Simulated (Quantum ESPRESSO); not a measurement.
# A self-consistent single point of TiAs (P6_3/mmc, 4 atoms in the cell) with Quantum ESPRESSO

Level of theory: LDA (PZ), GBRV 1.5 ultrasoft (LDA) pseudopotentials (plane waves; Quantum ESPRESSO).

Input:

```fortran
&control
 calculation = 'scf'
 prefix = 'run'
 outdir = './tmp'
 pseudo_dir = './'
 tprnfor = .true.
 tstress = .true.
/
&system
 ibrav = 0
 nat = 4
 ntyp = 2
 ecutwfc = 50
 ecutrho = 400
 occupations = 'smearing'
 smearing = 'marzari-vanderbilt'
 degauss = 0.0036749
/
&electrons
 conv_thr = 1.0e-11
 mixing_beta = 0.3
/
ATOMIC_SPECIES
Ti    47.8670  ti_lda_v1.4.uspp.F.UPF
As    74.9216  as_lda_v1.uspp.F.UPF
ATOMIC_POSITIONS crystal
Ti    0.66666667    0.33333333    0.75000000
Ti    0.33333333    0.66666667    0.25000000
As    0.00000000    0.00000000    0.50000000
As    0.00000000    0.00000000    0.00000000
K_POINTS automatic
9 9 4  0 0 0
CELL_PARAMETERS angstrom
   3.59875005     0.00000000     0.00000000
  -1.79937502     3.11660896     0.00000000
   0.00000000     0.00000000     6.33191000
```

Output, abridged:

```
     Message from routine setup:
     using ibrav=0 with symmetry is DISCOURAGED, use correct ibrav instead
     G-vector sticks info
     --------------------
     sticks:   dense  smooth     PW     G-vecs:    dense   smooth      PW
     Sum        1285     649    199                64805    22901    3779

     bravais-lattice index     =            0
     lattice parameter (alat)  =       6.8007  a.u.
     unit-cell volume          =     479.2535 (a.u.)^3
     number of atoms/cell      =            4
     number of atomic types    =            2
     number of electrons       =        34.00
     number of Kohn-Sham states=           21
     kinetic-energy cutoff     =      50.0000  Ry
     charge density cutoff     =     400.0000  Ry
     scf convergence threshold =      1.0E-11
     mixing beta               =       0.3000
     number of iterations used =            8  plain     mixing
     Exchange-correlation= SLA  PZ   NOGX NOGC
                           (   1   1   0   0   0   0   0)

     crystal axes: (cart. coord. in units of alat)
               a(1) = (   1.000000   0.000000   0.000000 )
               a(2) = (  -0.500000   0.866025   0.000000 )
               a(3) = (   0.000000   0.000000   1.759475 )

     reciprocal axes: (cart. coord. in units 2 pi/alat)
               b(1) = (  1.000000  0.577350 -0.000000 )
               b(2) = (  0.000000  1.154701  0.000000 )
               b(3) = (  0.000000 -0.000000  0.568351 )

     ./ti_lda_v1.4.uspp.F.UPF
     Pseudo is Ultrasoft + core correction, Zval = 12.0
     Using radial grid of  851 points,  6 beta functions with:
     Q(r) pseudized with  6 coefficients,  rinner =    1.000   1.000   1.000
                                                       1.000   1.000

     ./as_lda_v1.uspp.F.UPF
     Pseudo is Ultrasoft + core correction, Zval =  5.0
     Using radial grid of  875 points,  6 beta functions with:
     Q(r) pseudized with  8 coefficients,  rinner =    1.300   1.300   1.300
                                                       1.300   1.300

     atomic species   valence    mass     pseudopotential
     Ti               12.00    47.86700     Ti( 1.00)
     As                5.00    74.92160     As( 1.00)

     24 Sym. Ops., with inversion, found (12 have fractional translation)

   Cartesian axes

     site n.     atom                  positions (alat units)
         1        Ti     tau(   1) = (   0.5000000   0.2886751   1.3196061  )
         2        Ti     tau(   2) = (  -0.0000000   0.5773503   0.4398687  )
         3        As     tau(   3) = (   0.0000000   0.0000000   0.8797374  )
         4        As     tau(   4) = (   0.0000000   0.0000000   0.0000000  )

     number of k points=    36  Marzari-Vanderbilt smearing, width (Ry)=  0.0037
                       cart. coord. in units 2pi/alat
        k(    1) = (   0.0000000   0.0000000   0.0000000), wk =   0.0061728
        k(    2) = (   0.0000000   0.0000000   0.1420879), wk =   0.0123457
        k(    3) = (   0.0000000   0.0000000  -0.2841757), wk =   0.0061728
   [... 33 lines left out ...]

     Dense  grid:    64805 G-vectors     FFT dimensions: (  45,  45,  80)

     Smooth grid:    22901 G-vectors     FFT dimensions: (  32,  32,  54)

     Initial potential from superposition of free atoms

     starting charge      31.9995, renormalised to      34.0000

     negative rho (up, down):  1.121E-03 0.000E+00

     Self-consistent Calculation

     iteration #  1     ecut=    50.00 Ry     beta= 0.30
     Davidson diagonalization with overlap
     ethr =  1.00E-02,  avg # of iterations =  3.2

     negative rho (up, down):  1.134E-03 0.000E+00

     total energy              =    -318.10636005 Ry
     estimated scf accuracy    <       0.88428189 Ry

     iteration #  2     ecut=    50.00 Ry     beta= 0.30
     Davidson diagonalization with overlap
     ethr =  2.60E-03,  avg # of iterations =  3.9

     negative rho (up, down):  1.016E-03 0.000E+00

     total energy              =    -318.30327672 Ry
     estimated scf accuracy    <       0.07001713 Ry

     iteration #  3     ecut=    50.00 Ry     beta= 0.30
     Davidson diagonalization with overlap
     ethr =  2.06E-04,  avg # of iterations =  3.3

     negative rho (up, down):  7.796E-04 0.000E+00

     total energy              =    -318.30352682 Ry
     estimated scf accuracy    <       0.01660908 Ry

   [... 13 blocks of this kind left out ...]

     iteration # 17     ecut=    50.00 Ry     beta= 0.30
     Davidson diagonalization with overlap
     ethr =  1.99E-12,  avg # of iterations =  4.5

     negative rho (up, down):  7.315E-04 0.000E+00

     total energy              =    -318.30982445 Ry
     estimated scf accuracy    <          3.7E-11 Ry

     iteration # 18     ecut=    50.00 Ry     beta= 0.30
     Davidson diagonalization with overlap
     ethr =  1.08E-13,  avg # of iterations =  4.7

     negative rho (up, down):  7.315E-04 0.000E+00

     End of self-consistent calculation

          k = 0.0000 0.0000 0.0000 (  2889 PWs)   bands (ev):

   -45.6681 -45.6633 -22.3104 -22.2426 -22.2084 -22.2084 -22.2050 -22.2050
    -1.8645   0.2033   4.7272   9.0290   9.0290  10.2937  10.2937  10.4132
    10.9817  10.9817  11.2202  11.2202  12.2670

          k = 0.0000 0.0000 0.1421 (  2889 PWs)   bands (ev):

   -45.6674 -45.6640 -22.3006 -22.2526 -22.2079 -22.2079 -22.2055 -22.2055
    -1.6535  -0.2594   5.5426   9.1066   9.1066   9.3567   9.8520   9.8520
    11.3859  11.3859  11.4214  11.4215  12.2765

   [... 34 blocks of this kind left out ...]

     the Fermi energy is    11.1367 ev

!    total energy              =    -318.30982445 Ry
     estimated scf accuracy    <          7.9E-12 Ry
     smearing contrib. (-TS)   =       0.00018228 Ry
     internal energy E=F+TS    =    -318.31000673 Ry

     The total energy is F=E-TS. E is the sum of the following terms:
     one-electron contribution =     -97.97874314 Ry
     hartree contribution      =      61.41537716 Ry
     xc contribution           =     -98.20952205 Ry
     ewald contribution        =    -183.53711869 Ry

     convergence has been achieved in  18 iterations

     negative rho (up, down):  7.315E-04 0.000E+00

     Forces acting on atoms (cartesian axes, Ry/au):

     atom    1 type  1   force =    -0.00000000    0.00000000   -0.00000000
   [... zero for the other atoms too ...]

     Total force =     0.000000     Total SCF correction =     0.000000

     negative rho (up, down):  7.315E-04 0.000E+00
          total   stress  (Ry/bohr**3)                   (kbar)     P=      -74.45
  -0.00050786   0.00000000   0.00000000          -74.71        0.00        0.00
   0.00000000  -0.00050786   0.00000000            0.00      -74.71        0.00
   0.00000000   0.00000000  -0.00050259            0.00        0.00      -73.93

   JOB DONE.
```

The run converged in 18 iterations.

The starting cell comes from a database of computed structures (which also holds hypothetical and non-ambient phases and stackings), without a prior relaxation at this level. Spin polarisation is off, so a magnetic state, if there is one, cannot be reached. With a pressure of about -7 GPa the cell is away from its equilibrium volume at this level.

Cost on one core of a shared machine: roughly 70 s.
